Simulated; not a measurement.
# CuAu, response to strain

Take CuAu (space group P4/mmm, No. 123; a = 2.813 Å, c = 3.593 Å; relaxed with 0.1 eV smearing) as the base. Axes: x, y, z lie along a, b, c of the conventional cell.

Strains are applied to the cell and any free atomic positions relax; under biaxial strain the out-of-plane vector relaxes too.

Calculations: PBEsol (PAW; 420 eV plane waves; no spin-orbit coupling).

Candidates:
(a) biaxial strain −1.50 %, plane normal [001], relaxed out of plane
(b) biaxial strain +1.50 %, plane normal [001], relaxed out of plane
(c) biaxial strain +3.00 %, plane normal [001], relaxed out of plane
(d) biaxial strain −3.00 %, plane normal [001], relaxed out of plane

Question: Order them by out-of-plane strain, lowest first.

Answer: (c) biaxial strain +3.00 %, plane normal [001], relaxed out of plane (-5.54 %), (b) biaxial strain +1.50 %, plane normal [001], relaxed out of plane (-2.71 %), (a) biaxial strain −1.50 %, plane normal [001], relaxed out of plane (+2.57 %), (d) biaxial strain −3.00 %, plane normal [001], relaxed out of plane (+4.99 %)

Whether these cells are dynamically stable was not tested. The final runs are not spin-polarised.
